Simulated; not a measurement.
**SrTe under a change: biaxial strain +2.50 %, plane normal [111], relaxed out of plane**

Start from SrTe in the rock salt structure (space group Fm-3m, No. 225; a = 6.607 Å). Axes: x, y, z lie along the cube axes.

It is then changed as follows: biaxial strain +2.50 %, plane normal [111], relaxed out of plane (Cartesian); in-plane vectors clamped, the third vector and the atoms free.

Calculations: plane-wave PAW DFT at the PBEsol level (unnamed code 420 eV), without spin-orbit coupling. Γ-centred 9×9×9 mesh, Fermi–Dirac width 0.05 eV.

- Volume per atom: 36.98 Å³ (base 36.05 Å³)
- Space group: R-3m (No. 166) (base Fm-3m (No. 225))
- Shortest interatomic distance: 3.333 Å (base 3.303 Å)
- Energy relative to the base (free energy F): +7.7 meV/atom
- Pressure (mean of the normal stresses, compression positive): -0.89 GPa (base 0.00 GPa)
- Band gap: 1.48 eV (base 1.57 eV)
- Gap character: indirect, Γ → F
- Smallest direct gap: 2.27 eV (base 2.33 eV)
- Electron mass: 1.3 mₑ along k, 0.25 mₑ across (at X) (base 1.3 mₑ along k, 0.24 mₑ across (at X))
- Valence-band top at Γ (three highest levels, from the VBM): 0.00, -0.22, -0.22 eV (base 0.00, 0.00, 0.00 eV)
- Out-of-plane strain: -2.36 %
- Ratio −ε⊥/ε∥: 0.94
- Mean in-plane stress (compression positive): -1.3 GPa

Spin-orbit coupling, missing from the scalar runs, can matter with Te. Effective masses come from finite differences of ±0.01 Å⁻¹. Along k means along the line from Γ to the band edge. No phonon test of stability was made. Labels are those of the standard path for the cell's own space group.
